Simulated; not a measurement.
zinc blende CdSe, (110) cell, strained to AgI (CdSe held in this type, which need not be the stable form; held in plane at the lattice of AgI): strain +6.97 and +6.96 % in plane, -5.21 % along the normal after relaxing.

```yaml
crystal:
  lattice:
    - [4.68640, 0.00000, 0.00000]
    - [0.00000, 6.62737, 0.00000]
    - [0.00000, 0.00000, 4.15295]
  atoms:
    - { symbol: Cd, position: [0.00000, 0.00813, 0.00000] }
    - { symbol: Se, position: [0.50000, 0.24187, 0.00000] }
    - { symbol: Cd, position: [0.50000, 0.50813, 0.50000] }
    - { symbol: Se, position: [0.00000, 0.74187, 0.50000] }
```

Values marked by level come from PBE (plane waves to 420 eV, PAW); HSE06 (plane waves to 420 eV, PAW). Geometries and values that name no level are of the first. Spin–orbit coupling is left out; PBE gaps are too small against experiment. Its k-point mesh 7×5×8, Fermi–Dirac width 0.01 eV. HSE06 ran on meshes of its own (4×3×5); its edges and gaps are taken over the mesh and over extra points off it, mostly where PBE has its edges.

All levels ran on one geometry.

```
level   mesh    gap (eV)  valence edge over the mean potential (eV)  conduction edge (eV)
-----  -----  ----------  -----------------------------------------  --------------------
PBE    7×5×8  under 0.05                                          –                     –
HSE06  4×3×5        0.79                                      -0.42                  0.37
```
